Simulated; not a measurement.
**Step by step: energy of the reaction between neutral defects in Al (fcc, Fm-3m)**

Subject: the energy of the reaction between neutral defects in Al (fcc, Fm-3m). Reaction: cell B → cell A + Al (fcc). The sign is products less reactants.

A: a supercell of 64 sites of Al (fcc, Fm-3m) with one empty Al site amid 11 Al and the Mn; Mn on an Al site (11 Al at 2.72–2.80 Å); the closest two of these centres are 3.0 Å apart; spin state with PBE: net moment 2.4 μB a cell.

B: a supercell of 64 sites of Al (fcc, Fm-3m) with Mn on an Al site (12 Al at 2.80 Å); spin state with PBE: net moment 2.4 μB a cell.

Method: PAW, neutral cells at 0 K with nuclei at rest, on structures from PBE. The program runs with its default PAW set. Other levels take these structures. The lattices are those relaxed with PBE, so at other levels the solids can be strained, which adds to the spread. Larger cells are relaxed from a start prepared with the learned potential CHGNet, on a coarser mesh till forces fall under 0.03 eV/Å, which some starts already meet. A dispersion term (D3(BJ), or D4 for r2SCAN) was computed beside these levels and is taken off wherever the name lacks it. No search over spin orders was made beyond those shown. Cell A has symmetry Imm2 within 0.02 Å and got no random move, so less symmetric positions, which may lie lower, weren't tried. Cell B has symmetry Fm-3m within 0.02 Å and got no random move, so less symmetric positions, which may lie lower, weren't tried. The state moves with the level: A has a net moment of 3.2 μB with r2SCAN and 2.4 μB with PBE; B has a net moment of 3.2 μB with r2SCAN and 2.4 μB with PBE.

Total energies of the cells in eV, at zero smearing width. They compare only within one column; the weights balance every element.

| cell | atoms | weight | r2SCAN | PBE+D3(BJ) |
|---|---|---|---|---|
| A: Al:Mn_Al + V_Al | 63 | +1 | -37408.88891 | -37244.59779 |
| B: Al:Mn_Al | 64 | −1 | -37950.30144 | -37783.58060 |
| Al (fcc) | 64 | +1/64 | -34586.24625 | -34422.01613 |

r2SCAN: (-37408.88891) − (-37950.30144) + 1/64 × (-34586.24625) = 1.002 eV.

PBE+D3(BJ): (-37244.59779) − (-37783.58060) + 1/64 × (-34422.01613) = 1.139 eV.

What follows from the r2SCAN value: Per mole of the reaction as written, 1.002 eV × 96.485 = 96.7 kJ.
